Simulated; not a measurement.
**(AlN)1/(TiN)3 rock salt (110) superlattice on MgO (AlN held in this type, which need not be the stable form)**

A (110) superlattice of 1 layers of AlN and 3 of TiN (both in the rock salt type), in-plane lattice that of MgO; the cell holds Al1N4Ti3 (AlN held in this type, which need not be the stable form).

Computed with PBE (plane waves to 420 eV, PAW). No spin–orbit coupling; the runs are not spin-polarised. Its k-point mesh 12×9×6, Fermi–Dirac width 0.05 eV.

The period comes out as 5.95 Å, the in-plane lattice vector comes out as 3.008 Å and the strain of bulk AlN held on this lattice, in plane and along the normal comes out as +4.50 %, then -0.88 %.

```xyz
8
Lattice="3.0078 0.0000 0.0000 0.0000 4.2536 0.0000 0.0000 0.0000 5.9511" Properties=species:S:1:pos:R:3 pbc="T T T"
Al     0.0000     0.0000     0.0000
N      0.0000     2.1268     0.0000
Ti     1.5039     2.1268     1.5363
N      1.5039     0.0000     1.3922
Ti     0.0000     0.0000     2.9755
N      0.0000     2.1268     2.9755
Ti     1.5039     2.1268     4.4147
N      1.5039     0.0000     4.5589
```
